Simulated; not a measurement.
Take WS$_{2}$ (space group P6_3/mmc, No. 194; a = 3.154 Å, c = 12.141 Å; layered, stacked along the Cartesian z axis) as the base. Axes: x lies along a and z along c of the hexagonal cell.

Level of theory: PBE-D3(BJ)/PAW, no SOC.

Before the change:

- Hole mass: 0.88 mₑ along c, 0.55 mₑ across (at Γ)
- Smallest direct gap: 1.83 eV
- Valence-band top at Γ: 0.00, -1.30, -1.42 eV

It is then changed as follows: uniaxial strain ε_xx = +2.40 %, all other strain components held at zero, atoms relaxed at fixed cell.

Task: Estimate the effect on the stress, hole mass, smallest direct gap and valence-band top at Γ.

Result: The stress (xx, yy, zz, yz, xz, xy; compression positive) is (-5.52, -1.29, -0.24, 0.00, 0.00, 0.00) GPa; the hole mass changes from 0.88 mₑ along c, 0.55 mₑ across (at Γ) to 0.45 mₑ along x, 0.58 mₑ along y, 0.98 mₑ along z (at Γ); the smallest direct gap decreases by 0.16 eV to 1.67 eV; the valence-band top at Γ (three highest levels, from the VBM) becomes 0.00, -1.19, -1.40 eV (base: 0.00, -1.30, -1.42 eV).

Spin-orbit coupling, missing from the scalar runs, can matter with W. Masses are band curvatures over ±0.01 Å⁻¹ around the edge. No phonon test of stability was made.
